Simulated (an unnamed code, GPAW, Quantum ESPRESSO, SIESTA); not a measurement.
# One structure in several programs: Mg2Sn (Fm-3m, 3 atoms in the cell)

Self-consistent single point.

```yaml
crystal:
  lattice:
    - [0.00000, 3.32878, 3.32878]
    - [3.32878, 0.00000, 3.32878]
    - [3.32878, 3.32878, 0.00000]
  atoms:
    - { symbol: Mg, position: [0.25000, 0.25000, 0.25000] }
    - { symbol: Mg, position: [0.75000, 0.75000, 0.75000] }
    - { symbol: Sn, position: [0.00000, 0.00000, 0.00000] }
```

Shared settings, as the unnamed code writes them: kpoints.mp_grid.grid = 6 6 6; scf.occupations.method = gaussian; scf.occupations.width = 0.272 eV. Potentials and cutoffs stand in the table.

```json
[
 {"code": "Quantum ESPRESSO", "model": "PBEsol, GBRV 1.5 ultrasoft (PBESOL) pseudopotentials", "pressure (GPa)": "1.77", "cutoff": "40 Ry"},
 {"code": "GPAW", "model": "PBEsol, GPAW PAW datasets PBEsol (made by gpaw-setup)", "pressure (GPa)": "1.78", "cutoff": "800 eV"},
 {"code": "unnamed code", "model": "PBEsol, PAW files made with PBE", "pressure (GPa)": "1.84", "cutoff": "default"},
 {"code": "SIESTA", "model": "GGA PBEsol, numerical atomic orbitals DZP, PseudoDojo PBEsol standard norm-conserving potentials (rewritten from UPF to PSML)", "pressure (GPa)": "4.05", "cutoff": "grid 400 Ry"}
]
```

The spread over the programs that give each value: pressure within 2.28 GPa.

SIESTA uses small atom-centred bases, whose incompleteness enters pressures, forces and empty levels differently from a plane-wave cutoff. The unnamed code's pressure is given at a fixed set of plane waves, as the other plane-wave codes print theirs. In the pressure, SIESTA (by 2.27) lies more than 1 GPa from the median of the plane-wave programs.

The starting cell comes from a database of computed structures (which also holds hypothetical and non-ambient phases and stackings), without a prior relaxation at this level. Its lattice was rescaled by a random factor within 2.5 % of one.

Left out of this page: ABINIT (with a known weakness of the program); CP2K (unsound by tests on forces, stress, charge or solver warnings); Elk and FLEUR (not drawn, or without a comparable value).

Keys are those of the unnamed code.
